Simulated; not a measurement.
Stackings of close-packed GaN layers, whether or not another structure of GaN lies lower:

A. GaN, stacking ACBACBCBACBABACBAC
B. GaN, stacking ACBCBCACBC
C. GaN, stacking ACBCBCBCAC

All values below come from PBE (plane waves to 420 eV, PAW). Spin–orbit coupling is left out; PBE gaps are too small against experiment.

Task: Order them by energy over the cubic form, lowest first.

Result: C (-4.3 meV/atom), B (-3.4 meV/atom), A (-1.8 meV/atom)
